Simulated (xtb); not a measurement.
xtb 6.7.1, GFN1-xTB: Co(Cp)(CO)2 ([O+]#[C-]->[Co+]<-[C-]#[O+].c1cc[cH-]c1), 15 atoms. The geometry is a generated start, not checked to be a minimum at this level.

```yaml
run_flags: --grad
method: GFN1-xTB
"--acc": 1 (default)
"--etemp (K)": 300 (default)
basis_functions: 56
valence_electrons: 54
```

```xyz
15

Co     0.4763     0.2821     0.5489
C     -0.0199    -1.4052    -0.5855
C      0.3306    -0.3718    -1.4712
C     -0.5347     0.7198    -1.1979
C     -1.5091     0.3056    -0.2400
C     -1.1730    -0.9917     0.1619
H      0.3792    -2.4080    -0.5940
H      1.0591    -0.4223    -2.2642
H     -0.5920     1.6289    -1.7788
H     -2.3922     0.8581     0.0366
H     -1.7563    -1.6343     0.8021
O      1.4933     2.9372     1.0415
C      1.0934     1.8795     0.8608
O      1.8453    -0.9315     2.7811
C      1.2998    -0.4465     1.8986
```

Charge 0 and multiplicity 1 are set for this test and not shown to be the ground state.

One run each on 1 thread. Values of broydamp tried: 0.02, 0.05, 0.1, 0.2, 0.4 (default), 0.6, 0.8, 1.

Question: Predict the course of the SCC iterations along this series.

Answer: Fewest SCC iterations, within one of each other: 0.2 with 13, 0.4 (default) with 13. The count rises to 32 at 0.02. All converge to one solution.

```
broydamp       SCC iterations            end
-------------  --------------  -------------
0.02                       32  same solution
0.05                       24  same solution
0.1                        21  same solution
0.2                        13  same solution
0.4 (default)              13  same solution
0.6                        15  same solution
0.8                        18  same solution
1                          18  same solution
```
